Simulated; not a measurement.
## A computed series for AlSb: response to strain

The reference is AlSb in the zinc blende structure (space group F-43m, No. 216; a = 6.177 Å). Axes: x, y, z lie along the cube axes.

Strains are applied to the cell and any free atomic positions relax; under biaxial strain the out-of-plane vector relaxes too.

Level of theory: r2SCAN, PAW, cutoff 500 eV, no spin-orbit coupling.

Candidates:
(a) biaxial strain +0.63 %, plane normal [111], relaxed out of plane
(b) biaxial strain +0.66 %, plane normal [001], relaxed out of plane
(c) biaxial strain −1.59 %, plane normal [110], relaxed out of plane

Base values:

| Quantity | Result |
|---|---|
| Smallest direct gap | 2.03 eV |

Q: Order them by smallest direct gap, lowest first.

A: (a) biaxial strain +0.63 %, plane normal [111], relaxed out of plane (1.90 eV), (b) biaxial strain +0.66 %, plane normal [001], relaxed out of plane (1.93 eV), (c) biaxial strain −1.59 %, plane normal [110], relaxed out of plane (2.08 eV)

Spin-orbit coupling, missing from the scalar runs, can matter with Sb. Stability against distortions was not tested.
